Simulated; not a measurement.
The starting structures come from a database of crystals and need not be the phases stable at ambient conditions.

Crystal: MgSe (P6_3mc, wurtzite, not sure to be the ambient phase, 4 atoms a cell, 26.3 Å³ an atom); both levels run on this one cell.

Complex bands along the normal of (001) by the program (plane waves, PAW, no spin-orbit coupling). r2SCAN gives a gap of 3.36 eV and a slowest mid-gap decay of 0.209 1/Å.

### Question
What does PBE give on the same cell, and what does that do to the current through 2 nm?

### Answer
Gap 2.67 eV, κ = 0.177 1/Å. The mid-gap transmission through 2 nm changes by exp(2 × 20 × (0.209 − 0.177)) = a factor of 3.6 against r2SCAN.

The program is an electronic-structure code.
